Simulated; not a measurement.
The reference is Sn (space group I4_1/amd, No. 141).

```
Sn
1.0
   -2.97350     2.97350     1.60615
    2.97350    -2.97350     1.60615
    2.97350     2.97350    -1.60615
Sn
2
Direct
  0.75000   0.25000   0.50000
  0.00000   0.00000   0.00000
```

All numbers come from PBE, PAW, 420 eV (without spin-orbit coupling).

Before the change:

The magnetic state is not spin-polarised and the largest site moment is 0.00 μB.

Modification: every Sn is replaced by Fe, then cell and atoms are relaxed.

Predict the new magnetic state.

The magnetic state becomes ferromagnetic (base: not spin-polarised).

What happens to the largest site moment?

The largest site moment goes from zero to 2.49 μB.

Other magnetic orders, which the real material may have, were not ruled out. No phonon test of stability was made. As relaxed here, Fe is a hypothetical phase, not in the database extracts checked.
